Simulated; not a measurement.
Input and output of a relaxation of cell and atoms for CoO (Fm-3m, 4 atoms in the cell).

Computed with PBE (plane waves, PAW).

```
CELL_PARAMETERS angstrom
      4.22209     2.11104     2.11104
      2.11104     4.22209     2.11104
      2.11104     2.11104     4.22209
ATOMIC_POSITIONS crystal
  Co 0.00000 0.00000 0.00000
  Co 0.50000 0.50000 0.50000
  O  0.25000 0.25000 0.25000
  O  0.75000 0.75000 0.75000
```
Moments meant for the start (each program seeds them in its own way; μB, in the order of the atoms Co Co O O): 3.0 -3.0 0.0 0.0.

Reference input (self-consistent single point, DFT, PBE, plane waves, default PAW files): basis.ecutwfc = 420 eV; kpoints.mp_grid.grid = 9 9 9; hamiltonian.xc = pbe; hamiltonian.pseudopotentials = {kind: paw} (the program's default PAW files); magnetization.spin_polarized = true; scf.occupations.method = fermi_dirac; scf.occupations.width = 0.05 eV. This run's input differs from it in these lines:

```diff
@@ -26,2 +26,4 @@
     width: 0.05
+relax:
+  cell: {}
 output:
```

Output, abridged:

```
   [... SCF lines of the steps left out ...]
relax step   1: F+E_penalty+E_count = -11384.51900407 eV  Δ(F+E_penalty+E_count) = +0.000e0 eV  max|allowed force component| = 2.945e-29 eV/Å  Δτ_max = 0.0000 Å  P = +0.799 GPa  Ω = 37.631 Å³  (14 SCF iters, dr2 threshold 1.00e-7 eV, accepted)
relax step   2: F+E_penalty+E_count = -11384.60110720 eV  Δ(F+E_penalty+E_count) = -8.210e-2 eV  max|allowed force component| = 2.524e-29 eV/Å  Δτ_max = 0.0000 Å  P = -0.875 GPa  Ω = 37.677 Å³  energy of the carried Pulay correction = -2.332e-4 eV  [...]
   [... lines left out ...]
relax step  10: F+E_penalty+E_count = -11384.66907461 eV  Δ(F+E_penalty+E_count) = -6.011e-5 eV  max|allowed force component| = 1.479e-28 eV/Å  Δτ_max = 0.0000 Å  P = -0.010 GPa  Ω = 36.945 Å³  energy of the carried Pulay correction = +4.910e-5 eV  [...]
relax step  11: F+E_penalty+E_count = -11384.66903583 eV  Δ(F+E_penalty+E_count) = +3.878e-5 eV  max|allowed force component| = 1.184e-28 eV/Å  Δτ_max = 0.0000 Å  P = -0.012 GPa  Ω = 36.945 Å³  stress off target by 3.98e-2 GPa  SCF on the basis [...]
basis re-selected at this cell: Δ(F+E_penalty+E_count) = +3.878e-5 eV, ΔP = -0.002 GPa vs the last step
the relaxation is at rest under the 24 symmetry operations that the run kept from its start: a minimum is not shown …
the relaxation's final electronic state is not compared with the one that a single-point calculation of its input finds at the relaxed geometry …
Magnetization: 0.0000 μB (23.0000 up, 23.0000 down)
   [... lines left out ...]
Absolute magnetization: 5.0556 μB (∫|ρ↑−ρ↓|, with the PAW one-centre terms)
Free energy (F): -11384.669036 eV
Fermi energy:    14.705451 eV
  cell:  # Å, volume = 36.9447 Å³
   [... lines left out ...]
    - [2.415055436073052, 2.415055436073052, 4.4141777050892275]
  atoms:
    - { symbol: Co, position: [1.8816435810633291e-34, -3.587477029552559e-35, -8.956813510869633e-35] }
    - { symbol: Co, position: [0.5, 0.5, 0.5] }
    - { symbol: O, position: [0.25000000000000017, 0.25000000000000017, 0.2499999999999999] }
    - { symbol: O, position: [0.7500000000000002, 0.7500000000000002, 0.7499999999999999] }
```

The run converged. 

Summary of the result:
```
Item                                                                                                                Result
-----------------------------------------------  -------------------------------------------------------------------------
Free energy E − TS (on the zero of these files)                                                             -11384.6690 eV
Fermi level (on the code's own zero)                                                                              14.71 eV
Pressure                                                                                                         -0.01 GPa
Size of the cell's spin moment                                                                                     0.00 μB
Final cell                                       a = 5.581 Å, b = 5.581 Å, c = 5.581 Å, α = 29.34°, β = 29.34°, γ = 29.34°
Final volume per atom                                                                                              9.24 Å³
Relaxation steps                                                                                                        11
```

The starting cell has typed, rounded lattice constants, without a prior relaxation at this level. Its lattice was rescaled by a random factor within 2.5 % of one. The magnetic order is the one reached from the typed start; others were not searched systematically. The antiferromagnetic order lowers the symmetry from Fm-3m to R-3m, which lets the cell distort rhombohedrally. The relaxation keeps this lower symmetry, so its end need not be a minimum. PBE without a Hubbard U gives a metal here, whereas real CoO is an insulator whose low-temperature distortion is mainly tetragonal, so the strong rhombohedral distortion belongs to this PBE state and not to the real crystal. The program's pressure includes its estimate of the finite-basis (Pulay) stress. Without the estimate this run gives -0.77 GPa.

Cost on one core of a shared machine: roughly 90 s.

Keys are those of the program.
